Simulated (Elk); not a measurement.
A self-consistent single point of PbTe (I4mm, 2 atoms in the cell) with Elk.

Method: PBE, all-electron FP-LAPW, Elk's shipped species files, APW+lo basis with extra local orbitals run with Elk.

```xyz
2
Lattice="0.0000 3.2203 3.2203 3.2203 0.0000 3.2203 3.2203 3.2203 0.0000" Properties=species:S:1:pos:R:3 pbc="T T T"
Te     3.2203     3.2203     3.2703
Pb     0.0000     0.0000     0.0000
```

Reference input (self-consistent single point, DFT, PBE, all-electron FP-LAPW, Elk's shipped species files, default APW+lo basis): xctype = 20; rgkmax = 7; stype = 3; swidth = 0.00183747 Ha; ngridk = 3 3 3. This run's input differs from it in these lines:

```diff
@@ -8,2 +8,5 @@
   7.0
+
+lorbcnd
+  .true.
```

Log, with long lists cut:

```
│ Self-consistent loop started │
│ Loop number : 1 │
 total energy                :     -27736.9260170
│ Loop number : 2 │
 total energy                :     -27736.8905566
RMS change in Kohn-Sham potential (target) :   0.1749982505     (  0.1000000000E-05)
Absolute change in total energy (target)   :   0.3546042950E-01 (  0.1000000000E-03)
│ Loop number : 3 │
 total energy                :     -27736.0621171
RMS change in Kohn-Sham potential (target) :   0.1608502666     (  0.1000000000E-05)
Absolute change in total energy (target)   :   0.8373045586     (  0.1000000000E-03)
│ Loop number : 4 │
   [... lines left out ...]
Absolute change in total energy (target)   :   0.6425900210E-03 (  0.1000000000E-03)
│ Loop number : 14 │
 total energy                :     -27725.8275297
RMS change in Kohn-Sham potential (target) :   0.2280732345E-06 (  0.1000000000E-05)
Absolute change in total energy (target)   :   0.1642556999E-03 (  0.1000000000E-03)
│ Loop number : 15 │
 total energy                :     -27725.8275306
RMS change in Kohn-Sham potential (target) :   0.5846200934E-07 (  0.1000000000E-05)
Absolute change in total energy (target)   :   0.4013895523E-04 (  0.1000000000E-03)
Convergence targets achieved

│ Loop number : 16 │

Energies :
 Fermi                       :     0.202697416792
 total energy                :     -27725.8275314

Density of states at Fermi energy :   0.6853987603E-05
 (states/Hartree/unit cell)

Estimated indirect band gap :   0.6747385556E-01
 from k-point      2 to k-point      3
Estimated direct band gap   :   0.6747385556E-01
 at k-point      2

Charges :
 core                        :    104.0000000
 valence                     :    30.00000000
 interstitial                :    3.808290090
 muffin-tins (core leakage)
  species :    1 (Te)
   atom    1                 :    49.96053779     (  0.4026835268E-03)
  species :    2 (Pb)
   atom    1                 :    80.23117212     (  0.1187896284E-02)
 total in muffin-tins        :    130.1917099
 total calculated charge     :    133.9955795
 total charge                :    134.0000000
 error                       :   0.4420504194E-02

│ Self-consistent loop stopped │
```

The run converged in 16 iterations. The count includes the last loop, which Elk runs after its targets are met. Against the reference run the free energy drops by 2.0 meV/atom and the gap on the mesh hardly changes (1.837 to 1.836 eV). The unshifted 3 × 3 × 3 mesh misses the L point, where rock-salt PbTe has its band edges, so both values lie far above the PBE gap of the full band structure.

The starting cell has typed, rounded lattice constants, without a prior relaxation at this level. Its lattice was rescaled by up to half a per cent. One atom was moved a little off its site on purpose. Spin-orbit coupling is off. Values depend on the basis (sphere radii, cutoffs, local orbitals), which need not be converged.
